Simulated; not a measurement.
System: AlSiCN (P3m1, No. 156, 4 atoms in the cell; start mp-1227998). Method: PBE0 form with 20 % exact exchange (PAW).

Run with plane-wave cutoff 460 eV, 9×9×6 k mesh (along the axes of the cell as run), Fermi–Dirac smearing 0.01 eV, scalar-relativistic PAW data made under PBE.

Cell (relaxed with PBEsol):

```
AlCNSi
1.0
    3.09407     0.00000     0.00000
   -1.54703     2.67954     0.00000
    0.00000     0.00000     5.02683
Al Si C N
1 1 1 1
Cartesian
  0.00000   1.78636   2.54958
  1.54703   0.89318   5.01338
  0.00000   1.78636   0.54524
  1.54703   0.89318   3.20212
```

Question: Give the computed band gap.

Answer: 
band gap: 4.80 eV (on the SCF k mesh)

Note: cell and atoms aren't relaxed at this level (pressure -0.7 GPa).

Computed values are for the static lattice.

Cost on a shared machine: roughly 3 core-minutes.

A start named mp-… is a Materials Project structure, which need not be a measured phase.
